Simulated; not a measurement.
Start from GaP in the zinc blende structure (space group F-43m, No. 216).

```
GaP
1.0
    0.00000     2.75299     2.75299
    2.75299     0.00000     2.75299
    2.75299     2.75299     0.00000
Ga P
1 1
Direct
  0.00000   0.00000   0.00000
  0.25000   0.25000   0.25000
```

Cartesian axes are those of the cell as printed.

Computed with PBE/PAW, scalar-relativistic without spin-orbit coupling.

It is then changed as follows: uniaxial strain ε_zz = −2.00 %, all other strain components held at zero; the atoms relax in the strained cell.

### Question
Predict the stress tensor and what it implies for the stiffness.

### Answer
Stress of the strained cell less that of the base (GPa, compression positive):
```
   1.14    0.00    0.00
   0.00    1.14    0.00
   0.00    0.00    2.57
```

Then −Δσ_ii/ε with ε = -0.0200 gives secant stiffness values (nonlinear terms included at this strain): C33 ≈ 128 GPa, C13 ≈ 57 GPa and C23 ≈ 57 GPa.

Whether these cells are dynamically stable was not tested. The real GaP has an indirect gap at ambient pressure; PBE orders its close-lying valleys differently.
